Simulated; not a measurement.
Consider Ba in the bcc (W type) structure (space group Im-3m, No. 229; a = 5.0241 Å; relaxed with 0.1 eV smearing). Axes: x, y, z lie along the cube axes.

Level of theory: PBE, no spin-orbit coupling.

Base values:

The shortest interatomic distance comes out as 435.1 pm and the pressure is 0.0 GPa.

Modification: a pure shear with ε_xy = ε_yx = -0.0071, atoms relaxed at fixed cell.

Task: How does this affect the shortest interatomic distance, energy relative to the base and pressure?

Result: The shortest interatomic distance shrinks by 2.1 pm, from 435.1 pm to 433.0 pm; the energy grows by 0.4 meV/atom; the pressure (mean of the normal stresses, compression positive) is still 0.0 GPa.

The cells carry an imposed strain or load. Whether these cells are dynamically stable was not tested. The base started in Cmcm and relaxed to Im-3m at this level.
